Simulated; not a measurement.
Input:

```
CELL_PARAMETERS angstrom
      4.05062     0.00000     0.00000
      0.00000     5.72844     0.00000
      0.00000     0.00000    15.00000
ATOMIC_POSITIONS crystal
  As 0.75000 0.46957 0.50000
  Al 0.25000 0.28043 0.50000
```

No spin polarisation.

Computed with Kohn–Sham DFT with the PBE functional, run with PAW and 420 eV plane waves, no spin-orbit coupling. Γ-centred 8×6×1 mesh, Fermi–Dirac width 0.05 eV. The cell is a slab with vacuum along z.

Problem. Predict the band gap and gap character.

Solution. 
- Band gap = 0.11 eV
- Gap character = direct at U

No phonon test of stability was made. The cell was made from AlAs in the zinc blende structure (space group F-43m, No. 216) by this change: a free-standing slab of 1 layer (2 atoms, 2 a layer) is cut normal to [110], with 15 Å of vacuum and the in-plane cell held at bulk. A zero or small gap of AlAs can be the functional's error rather than a property of the material.
